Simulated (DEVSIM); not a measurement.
Device: Ni/Ta2O5/SiO2/p-Si capacitor, at 300 K.

| layer (left to right) | material | thickness (nm) | Na (cm⁻³) |
|---|---|---|---|
| 1 | Ta2O5 | 19.0 | - |
| 2 | SiO2 | 1.40 | - |
| 3 | Si | 11000 | 2.5e15 |

Metal gate on the left, work function 5.1 eV. Fixed charge at the semiconductor interface 1.9e10 cm⁻² (in units of +e); no interface traps.

The device is made up for the run: typed textbook-type constants, with dimensions and the other settings drawn at random. Values at 300 K.

```tsv
parameter	Ta2O5	SiO2	Si
gap (eV)	4.4	9	1.124
affinity (eV)	3.3	0.9	4.05
permittivity	24	3.9	11.7
Nc (cm⁻³)	-	-	2.86e19
Nv (cm⁻³)	-	-	3.1e19
```

Simulated with DEVSIM: 1D Poisson equation in equilibrium, Boltzmann statistics, complete ionisation; no quantum confinement or tunnelling. Metal contacts follow the ideal Schottky-Mott rule: no Fermi-level pinning, no interface dipoles.

### Question
Give the band bending (positive: bands bend down) and minority sheet density.

### Answer

```tsv
Vg (V)	ψs (V)	minority carriers (cm⁻²)
-0.7	-0.240	< 1e8
-0.4	-0.211	< 1e8
-0.1	-0.152	< 1e8
0.2	0.030	< 1e8
0.5	0.314	< 1e8
0.8	0.606	8.6e8
1.1	0.798	5.0e11
1.4	0.853	1.7e12
```
